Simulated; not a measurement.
Surface energy of the (10-11) surface of hcp Tl in its 1x1 cell, outermost plane spacing 0.45 Å in the ideal cut, worked from total energies, which count from the potentials' own zero.

The numbers are results of PBE (plane waves to 420 eV, PAW), not measurements.

Slab: 10 atoms, 11.3 Å thick at the start; k 11x6x1, smearing 0.1 eV, dipole-corrected; all atoms relaxed; held to the part of the start's symmetry that mesh and held atoms allow; no spin, no spin-orbit, no U.

```tsv
quantity	value
slab, Tl10	-114440.7181 eV
bulk cell, Tl2, on the slab's in-plane mesh	-22888.3037 eV
area of one face	23.119 Å²
```

Task: What surface energy follows, as the mean over the slab's two faces?

Result: the slab holds N = 5 bulk cells, so E(slab) − N·E(bulk) = 0.800 eV. Divided by 2A = 46.24 Å² this is 17.3 meV/Å², and with 1 eV/Å² = 16.02 J/m², γ = 0.28 J/m².
